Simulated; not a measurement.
## Tl on the Si site (Tl_Si) in silicon

These are PBE, PAW (plane waves to 420 eV) values and carry that method's errors. The supercell holds 64 host sites (2×2×2 repeats of the unit cell), with a 2×2×2 shifted k-point sampling for the final energies. Site at the start: the Si site. Energies of charged states are corrected for periodic images (point charge plus alignment at distant sites). Dielectric constants: PBE linear response of the host. Host gap at this level: 0.61 eV. These values are not converged in cell size to better than tenths of an eV. The semilocal functional narrows the gap, so deep levels can fall outside it. Spin–orbit coupling is left out, which matters for these heavy elements. Each state is the lowest found from its start.

Formation energies E_f are given with the Fermi level at the valence-band maximum. Chemical conditions: host crystal and elements as references (Δμ(Si) = 0.00 eV, Δμ(Tl) = 0.00 eV; Tl taken from its element, since no compound that bounds it was computed at this level; only phases computed here count, gases as isolated molecules at 0 K). Reference phases: Si: silicon, Tl: hcp Tl.

| charge | moment (μB) | point group | largest move off a lattice site (Å) | image correction with alignment (eV) | E_f, host crystal and elements as references (eV) |
|---|---|---|---|---|---|
| +1* | not spin-polarised | – | 0.23 | – | – |
| 0† | 1.0 | – | 0.20 | 0.00 | 2.26 |
| −1 | not spin-polarised | Td | 0.17 | -0.02 | 2.39 |

* At this level the carrier isn't localised at the defect: at charge +1 holes occupy the valence band. Such a state is shallow or no state of the defect, and this cell gives it no level.

† Not settled in this cell, so no level is given: charge 0: carriers not clearly localised.

Point groups are those of the whole cell at tolerances of 0.03 and 0.1 Å ("near" where only the looser one holds); none is given for unsettled states.

All states together cost roughly 70 core-minutes.
